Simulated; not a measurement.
# As, stacking variants

The reference is As in the A7 type structure (space group R-3m, No. 166; layered).

As is taken in the trigonal space group R-3m, hexagonal axes (No. 166), Pearson symbol hR2. Lattice parameters: a = b = 3.783 Å, c = 10.109 Å, α = β = 90.00°, γ = 120.00°. As on 6c sees 3 As at 2.535 Å and 3 As at 3.019 Å (octahedral). (Neighbours: up to the widest gap in distance over summed covalent radii, below 1.35, at either atom.)
(The calculation used a cell of 2 atoms; values per cell refer to that cell.)

Each stacking is fully relaxed; shifts [u, v] are in units of the layer's in-plane vectors (at 120° in hexagonal layers), while a₁, a₂ are such vectors taken at 60°.

Levels (PAW): PBE-D3(BJ) (420 eV, spin-orbit coupling left out); r2SCAN+rVV10 (500 eV, scalar-relativistic without spin-orbit coupling).

The base cell above is that of PBE-D3(BJ); each level relaxes its own structures.

```csv
case,"band gap, PBE-D3(BJ)","band gap, r2SCAN+rVV10"
"one layer a cell, next layer shifted by [0, 0], start P-3m1",zero,zero
"one layer a cell, next layer shifted by (a₁+a₂)/3, start R-3m",0.37 eV,(withheld)
"two layers a cell, second shifted by (a₁+a₂)/3, start P-3m1",zero,(withheld)
"two layers a cell, second turned by 180° and shifted by [0, 0], start P6_3mc",zero,zero
"two layers a cell, second turned by 180° and shifted by 2(a₁+a₂)/3, start P6_3/mmc",0.44 eV,0.99 eV
```

Question: Complete the table.

Answer: 
- one layer a cell, next layer shifted by (a₁+a₂)/3, start R-3m, band gap, r2SCAN+rVV10: 0.93 eV
- two layers a cell, second shifted by (a₁+a₂)/3, start P-3m1, band gap, r2SCAN+rVV10: 0.33 eV

The two levels differ by at most 0.56 eV. Near ties aside, they put the cases in the same order.

Stability against distortions was not tested.
